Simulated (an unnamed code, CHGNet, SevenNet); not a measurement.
## NiAs-type CoSb: properties by level of theory

```
level (code)     lattice constant a (Å)  c axis length (Å)
---------------  ----------------------  -----------------
CHGNet 0.3.0                      3.972              5.091
SevenNet-0                        3.874              5.214
LDA (unnamed code)                      3.789              5.081
PBEsol (unnamed code)                   3.825              5.119
r²SCAN (unnamed code)                   3.848              5.154
```

The unnamed code's density-functional and Hartree–Fock values are scalar-relativistic unless marked +SOC, with PAW data made under PBE.

The crystal itself was run without spin with LDA, PBEsol, r²SCAN; a magnetic state was not tried in these runs.

Computed values are for the static lattice.

The unnamed code is a program for electronic structure.
